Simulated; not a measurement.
The reference is ZrS2 in the CdI2 type structure (space group P-3m1, No. 164; a = 3.5781 Å, c = 5.5401 Å; layered, stacked along the Cartesian z axis). Axes: x lies along a and z along c of the hexagonal cell.

Method: DFT with PBEsol-D3(BJ), PAW potentials and a 420 eV plane-wave cutoff, spin-orbit coupling left out.

Modification: uniaxial strain ε_zz = −2.50 %, all other strain components held at zero; the atoms relax in the strained cell.

### Question
Predict the stress tensor and what it implies for the stiffness.

### Answer
Stress of the strained cell less that of the base (GPa, compression positive):
```
   0.43    0.00    0.00
   0.00    0.43    0.00
   0.00    0.00    2.14
```

Then −Δσ_ii/ε with ε = -0.0250 gives secant stiffness values (nonlinear terms included at this strain): C33 ≈ 86 GPa, C13 ≈ 17 GPa and C23 ≈ 17 GPa.

Stability against distortions was not tested.
